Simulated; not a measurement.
```xyz
3
Lattice="1.5876 0.9166 6.1949 -1.5876 0.9166 6.1949 0.0000 -1.8332 6.1949" Properties=species:S:1:pos:R:3 pbc="T T T"
Mo     0.0000     0.0000     0.0006
S      0.0000     0.0000    13.9393
S      0.0000     0.0000    10.8392
```

No spin polarisation.

0.379 holes added to each cell, a density of 7.0×10^21 cm⁻³, with a uniform compensating background at fixed cell and a 300 K Fermi–Dirac width.

All numbers come from DFT with r2SCAN+rVV10, PAW potentials and a 500 eV plane-wave cutoff, spin-orbit coupling left out. Γ-centred 21×21×21 mesh, Fermi–Dirac width 0.0259 eV.

Task: Predict the gap character and gap between the host's bands.

Result: 
- Gap character: indirect, T → k = (0.143, 0.476, -0.190) in the run's primitive reciprocal basis
- Gap between the host's bands: 0.94 eV

Charged cell with a jellium background: band edges are those of the host's band count, energies are not comparable with the neutral cell, and many-body gap narrowing is missing. No phonon test of stability was made. The cell was made from MoS2 in the 3R-MoS2 type structure (space group R3m, No. 160; layered, stacked along the Cartesian z axis) by this change: holes 7.0×10^21 cm⁻³.
